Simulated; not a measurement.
# GaSb (I-4m2): band-structure transport figures

Consider the following.

```
GaSb
1.0
   -2.71758     2.71758     1.54662
    2.71758    -2.71758     1.54662
    2.71758     2.71758    -1.54662
Ga Sb
1 1
Direct
  0.25000   0.75000   0.50000
  0.00000   0.00000   0.00000
```

Calculation: r2SCAN, rigid bands (plane waves, PAW, scalar-relativistic). Condition of this run: functional r2SCAN on the same cell. Geometry: cell and atoms relaxed with PBEsol.

```yaml
density of states at the Fermi level: 0.681 states/(eV·cell), both spins
bare Sommerfeld coefficient: 0.80 mJ/(mol of atoms·K²)
drude_plasma_energy: 8.6 (x), 8.6 (y), 9.0 (z) eV
root-mean-square Fermi velocity: 1.4e6 m/s
resistivity times τ: 6.7 (x), 6.7 (y), 6.1 (z) ×10⁻²² Ω·m·s
```

A metal at this level (no band gap); rigid bands, thermally averaged at 300 K, both spins. Spin-orbit coupling is left out. τ is one relaxation time for all states.

GaSb (I-4m2) is not the form stable at room temperature and pressure; it is a metastable, high-pressure, high- or low-temperature or hypothetical form.
